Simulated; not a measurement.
```yaml
crystal:
  lattice:
    - [0.00000, 6.65481, 6.65481]
    - [6.65481, 0.00000, 6.65481]
    - [6.65481, 6.65481, 0.00000]
  atoms:
    - { symbol: Cd, position: [0.00000, 0.00000, 0.00000] }
    - { symbol: Hg, position: [0.00003, 0.00003, 0.49997] }
    - { symbol: Hg, position: [0.00003, 0.49997, 0.00003] }
    - { symbol: Hg, position: [0.00003, 0.49997, 0.49997] }
    - { symbol: Hg, position: [0.49997, 0.00003, 0.00003] }
    - { symbol: Hg, position: [0.49997, 0.00003, 0.49997] }
    - { symbol: Hg, position: [0.49997, 0.49997, 0.00003] }
    - { symbol: Hg, position: [0.50000, 0.50000, 0.50000] }
    - { symbol: Te, position: [0.12484, 0.12484, 0.12484] }
    - { symbol: Te, position: [0.12484, 0.12484, 0.62548] }
    - { symbol: Te, position: [0.12484, 0.62548, 0.12484] }
    - { symbol: Te, position: [0.12502, 0.62499, 0.62499] }
    - { symbol: Te, position: [0.62548, 0.12484, 0.12484] }
    - { symbol: Te, position: [0.62499, 0.12502, 0.62499] }
    - { symbol: Te, position: [0.62499, 0.62499, 0.12502] }
    - { symbol: Te, position: [0.62499, 0.62499, 0.62499] }
```

The mixing enthalpy is taken against the end members in the zinc blende type, relaxed in the same cell and mesh.

Method: PBE (plane waves to 420 eV, PAW). Scalar-relativistic, without spin–orbit coupling; with elements this heavy it can move edges by tenths of an eV. Its k-point mesh 4×4×4, Fermi–Dirac width 0.01 eV.

Problem. Give the composition and order of this alloy cell, and its volume, bond lengths, mixing enthalpy and gap.

Solution. A 16-atom cell of (Cd,Hg)Te started in the zinc blende structure, site fractions Cd 0.125, Hg 0.875, short-range order -0.14 in the first shell of the mixed sites (0 is random, a negative value favours unlike neighbours), space group F-43m at the end, an ordered arrangement that its symmetry holds.
The volume per atom is 36.84 Å³. The Hg–Te bonds comes out as 2.882 Å on average, from 2.881 to 2.883 (28), the Cd–Te bonds is 2.878 Å on average, from 2.878 to 2.878 (4) and the mixing enthalpy per site of the mixed sublattice is 3 meV. The departure of the mean lattice parameter from Vegard's line is under 0.15 %, inside the noise of the relaxations and the PBE gap over the mesh and listed points off it is closed or nearly so.
